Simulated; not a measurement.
# BAs: response to strain

The reference is BAs in the zinc blende structure (space group F-43m, No. 216; a = 4.809 Å). Axes: x, y, z lie along the cube axes.

Strains are applied to the cell and any free atomic positions relax; under biaxial strain the out-of-plane vector relaxes too.

Level of theory: PBE (PAW, scalar-relativistic without spin-orbit coupling).

```tsv
change	band gap	out-of-plane strain
base	1.21 eV	–
biaxial strain −2.50 %, plane normal [111], relaxed out of plane	1.02 eV	+0.57 %
biaxial strain −1.67 %, plane normal [111], relaxed out of plane	1.10 eV	+0.37 %
biaxial strain −1.25 %, plane normal [111], relaxed out of plane	1.13 eV	+0.28 %
biaxial strain −0.42 %, plane normal [111], relaxed out of plane	1.19 eV	+0.09 %
biaxial strain +0.42 %, plane normal [111], relaxed out of plane	1.19 eV	-0.09 %
biaxial strain +0.83 %, plane normal [111], relaxed out of plane	1.17 eV	-0.17 %
biaxial strain +1.67 %, plane normal [111], relaxed out of plane	1.14 eV	-0.34 %
biaxial strain +2.08 %, plane normal [111], relaxed out of plane	1.12 eV	-0.42 %
biaxial strain +2.50 %, plane normal [111], relaxed out of plane	___	___
```

What belongs in the blanks?


- biaxial strain +2.50 %, plane normal [111], relaxed out of plane, band gap: 1.11 eV
- biaxial strain +2.50 %, plane normal [111], relaxed out of plane, out-of-plane strain: -0.50 %

Stability against distortions was not tested.
